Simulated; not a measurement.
# Tetragonal perovskite PbTiO₃: bulk modulus by level of theory

No measured value is used here.

```
level (code)         value (GPa)  cell (Å³/atom)
-------------------  -----------  --------------
LDA                88.8           12.05
PBE+SOC               ?           14.14
r²SCAN             41.7           13.24
r²SCAN+SOC         43.5           13.29
```

Task: Complete the blanks.

Result: 
- PBE+SOC, value (GPa): 44.1

Density-functional levels without +SOC have no spin–orbit coupling. PBE+SOC: the cell is over a tenth larger than the published one: PBE is known to overstretch the polar axis of this ferroelectric phase (here c is 4.80 Å and a 3.84 Å). Each level is taken at its own relaxed cell. Cutoffs differ between the levels. The program's density-functional and Hartree–Fock values are scalar-relativistic unless marked +SOC, with PAW data made under PBE.
